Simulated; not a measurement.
A self-consistent single point of Fe (Im-3m, 1 atom in the cell) with the unnamed code

Level of theory: PBE (plane waves, PAW; the unnamed code).

Input:

Unnamed-code input:
```yaml
# Fe
crystal:
  lattice:
    - [-1.430695, 1.430695, 1.430695]
    - [1.430695, -1.430695, 1.430695]
    - [1.430695, 1.430695, -1.430695]
  atoms:
    - { symbol: Fe, position: [0.000000, 0.000000, 0.000000], spin: 2.5 }
basis:
  ecutwfc: 420.0
kpoints:
  mp_grid: { grid: [16, 16, 16] }
hamiltonian:
  xc: pbe
  pseudopotentials: { kind: paw }
magnetization:
  spin_polarized: true
scf:
  occupations: { method: gaussian, width: 0.1 }
output:
  forces: true
  eigenvalues: true
  stress: true
```

Output, abridged:

```
WARN dft: RAYON_NUM_THREADS=1 ignored (pool sized by the plan → 1); use --threads N
Pseudopotentials: kind: paw
Pseudopotential: Fe, paw, valence charge 16
Crystal: 1 atoms, lattice volume = 11.714 Å³
Basis set: ecut = 420 eV, 225 PW (Γ), exchange–correlation on 36×36×36 points (8 copies of the dense FFT grid, shifted against one another)
Bands: 14, of which v1, the nominal top of the filled ones, is band 8 counted from 1 (7 counted from 0)
Symmetry: 48 space group operations
Space group: Im-3m (ITA 229), of the structure as read, at distance tolerance 2.3e-5 Å
Magnetic group: BNS 229.140 (UNI 1642), of the structure as read, at distance tolerance 2.3e-5 Å
k-points: 145 of 4096
Initial density: superposition of atomic densities (chi_scale 0.1, normalization cell)
Starting moments: Σ|m| = 2.5 μB on 1 of 1 site
Initial wavefunctions: pseudopotential atomic-orbital guess
Eigensolver: davidson
Functional: x = pbe(κ = 0.804, μ = 0.2195149727645171), c = pbe(β = 0.06672455060314922)
SCF iter   1: F=—  HF=-4480.550887 eV  |F-HF|=—  |Δ(HF+E_count)|=         —  Δρ=8.23e-2 (↑8.23e-2 ↓6.94e-2)  dr2=1.56e0  dr2_m=8.92e-2  M=2.092 μB ∫|m|=2.127 μB  β_m=0.30  ethr=3.10e-3  ⟨swp⟩=4.7  Hψ=19272  notcnv=0
Mixer restart at iter 1: flushing history
all-band conjugate gradients solve this SCF's bands
preconditioner: auto → none
SCF iter   2: F=—  HF=-4479.904815 eV  |F-HF|=—  |Δ(HF+E_count)|=   6.46e-1  Δρ=4.22e-2 (↑4.22e-2 ↓2.22e-2)  dr2=4.69e-2  dr2_m=9.80e-2  M=2.282 μB ∫|m|=2.353 μB  β_m=0.28  ethr=3.10e-3  ⟨swp⟩=3.1  Hψ=10082  notcnv=0  defer=357
SCF iter   3: F=—  HF=-4480.100771 eV  |F-HF|=—  |Δ(HF+E_count)|=   1.96e-1  Δρ=2.25e-2 (↑2.25e-2 ↓2.04e-2)  dr2=4.52e-3  dr2_m=4.57e-2  M=2.249 μB ∫|m|=2.329 μB  β_m=0.64  ethr=2.93e-4  ⟨swp⟩=2.8  Hψ=8050  notcnv=0  defer=359
SCF iter   4: F=—  HF=-4480.461902 eV  |F-HF|=—  |Δ(HF+E_count)|=   3.61e-1  Δρ=1.68e-2 (↑1.68e-2 ↓2.61e-3)  dr2=2.65e-2  dr2_m=7.31e-3  M=2.265 μB ∫|m|=2.378 μB  β_m=0.82  ethr=2.83e-5  ⟨swp⟩=2.2  Hψ=7968  notcnv=0  defer=356
SCF iter   5: F=—  HF=-4480.478868 eV  |F-HF|=—  |Δ(HF+E_count)|=   1.70e-2  Δρ=1.32e-3 (↑5.17e-4 ↓1.32e-3)  dr2=3.91e-5  dr2_m=7.50e-5  M=2.251 μB ∫|m|=2.372 μB  β_m=0.77  ethr=2.83e-5  ⟨swp⟩=2.1  Hψ=8479  notcnv=0  defer=358
SCF iter   6: F=—  HF=-4480.479470 eV  |F-HF|=—  |Δ(HF+E_count)|=   6.02e-4  Δρ=3.97e-4 (↑3.97e-4 ↓3.38e-4)  dr2=5.78e-7  dr2_m=1.44e-5  M=2.251 μB ∫|m|=2.372 μB  β_m=0.88  ethr=2.44e-7  ⟨swp⟩=2.3  Hψ=6929  notcnv=0  defer=356
SCF iter   7: F=—  HF=-4480.479474 eV  |F-HF|=—  |Δ(HF+E_count)|=   4.20e-6  Δρ=1.46e-4 (↑2.45e-5 ↓1.46e-4)  dr2=1.48e-6  dr2_m=7.35e-7  M=2.251 μB ∫|m|=2.373 μB  β_m=0.94  ethr=3.61e-9  ⟨swp⟩=2.0  Hψ=6356  notcnv=0  defer=356
SCF iter   8: F=—  HF=-4480.479475 eV  |F-HF|=—  |Δ(HF+E_count)|=   6.34e-7  Δρ=4.36e-5 (↑3.19e-5 ↓4.36e-5)  dr2=1.24e-8  dr2_m=1.52e-7  M=2.251 μB ∫|m|=2.373 μB  β_m=0.97  ethr=3.61e-9  ⟨swp⟩=2.1  Hψ=5350  notcnv=0  defer=356
SCF iter   9: F=-4480.479475 eV  HF=-4480.479475 eV  |F-HF|=1.99e-10  |Δ(HF+E_count)|=   3.10e-9  Δρ=4.27e-6 (↑4.27e-6 ↓1.93e-6)  dr2=7.73e-10  dr2_m=9.28e-10  M=2.251 μB ∫|m|=2.373 μB  ethr=7.77e-11  ⟨swp⟩=4.6  Hψ=15626  notcnv=0
SCF 1 converged in 9 iterations: F = -4480.479475 eV  dr2 = 7.73e-10
SCF converged after 9 iterations
Magnetization: 2.2512 μB (9.1256 up, 6.8744 down)
Absolute magnetization: 2.3731 μB (∫|ρ↑−ρ↓|, with the PAW one-centre terms)
Spin contamination: 0.0403 ħ² per cell (⟨S²⟩ above its minimum at these occupations)
Per-site moments (μB): [2.3015]
Free energy (F): -4480.479475 eV
Harris-Foulkes:  -4480.479475 eV  (|F-HF|=1.99e-10)
Internal energy: -4480.474522 eV  (E = F + TS)
E sigma→0 (E₀):  -4480.476998 eV
Entropy (-TS):   -0.004953 eV (-4.953 meV/atom)
Fermi energy:    17.846117 eV
--- Per-component energies (eV) ---
  E_band       = -221.539445
  E_kinetic    = 349.584384
  E_local      = -2101.887446  (includes V_loc(G=0)·N_el)
  E_nonlocal   = 218.905110
  E_hartree    = 881.180481
  E_xc         = -117.574858
  E_vxc        = -151.377550  (∫ρ·V_xc dr)
  E_paw        = -1366.483098  (= ΣΔE_a)
  E_vpaw       = -299.123971  (= ΣTr[D̂ρ^β])
  E_aug_tail   = 0.000735  (compensation charges beyond the density's cutoff)
  E_ewald      = -2344.199830
  E_smearing   = -0.004953  (= −TS)
  E_closure    = -0.000000  (closes the sum)
  Σ components = -4480.479475   (vs F -4480.479475, Δ=0.00e0)
--- Forces (eV/Å), atoms counted from 1 ---
  atom   1  Fe    -0.00000000    -0.00000000     0.00000000
  max |Σ_I F_I| component: 2.30e-31 eV/Å
--- Stress (GPa, compression-positive) ---
       -5.006363       0.000000      -0.000000
       -0.000000      -5.006363      -0.000000
        0.000000       0.000000      -5.006363
  P = ⅓ Tr σ = -5.0064 GPa (-50.064 kbar)
  The stress holds the Pulay correction. Without it, at fixed plane waves, as pw.x and ABINIT print it: P = -5.0987 GPa
--- Band table (eV; the first three rows and the last of 290) ---
  k-point 0 ↑: bands = ["-70.2093", "-36.0273", "-36.0273", "-36.0273", "9.4927", "15.5919", "15.5919", "15.5919", "16.7630", "16.7630", "41.9414", "41.9414", "41.9414", "47.2024"]
  k-point 1 ↑: bands = ["-70.2067", "-36.0417", "-36.0321", "-36.0273", "9.6515", "15.5494", "15.5886", "15.6756", "16.7206", "16.7663", "40.9859", "41.7371", "41.8526", "46.5019"]
  k-point 2 ↑: bands = ["-70.1991", "-36.0827", "-36.0458", "-36.0272", "10.1158", "15.4297", "15.5627", "15.9189", "16.6301", "16.7774", "38.7819", "40.9762", "41.6357", "45.1299"]
  k-point 144 ↓: bands = ["-67.3632", "-33.6533", "-33.6533", "-33.6533", "15.0049", "15.0049", "20.1991", "20.1991", "20.1991", "27.7272", "27.7272", "27.7272", "34.2178", "34.2178"]
```

The run converged in 9 iterations.

The starting cell has typed, rounded lattice constants, without a prior relaxation at this level. Its lattice was rescaled by up to half a per cent. With one magnetic atom in the cell only a parallel order is possible. With a pressure of about -5 GPa the cell is away from its equilibrium volume at this level. The unnamed code's pressure includes its estimate of the finite-basis (Pulay) stress.
